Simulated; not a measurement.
Consider the following.

```xyz
2
Lattice="4.4151 0.0000 0.0000 2.2076 3.8236 0.0000 2.2076 -1.2745 3.5739" Properties=species:S:1:pos:R:3 pbc="T T T"
Pb     0.0000     0.0000     0.0000
Se     2.2076     1.2745     1.7870
```

No spin polarisation.

Method: PBE (PAW; 420 eV plane waves; no SOC). Settings: 9×9×9 k-points, 0.05 eV Fermi–Dirac smearing.

### Question
Predict the smallest direct gap and gap character.

### Answer
```json
{
 "smallest_direct_gap": "0.44 eV",
 "gap_character": "indirect, L → T"
}
```

With Pb present, leaving out spin-orbit coupling can change the band edges. The cells carry an imposed strain or load. Whether these cells are dynamically stable was not tested. The cell was made from PbSe in the rock salt structure (space group Fm-3m, No. 225) by this change: biaxial strain +0.42 %, plane normal [111], relaxed out of plane.
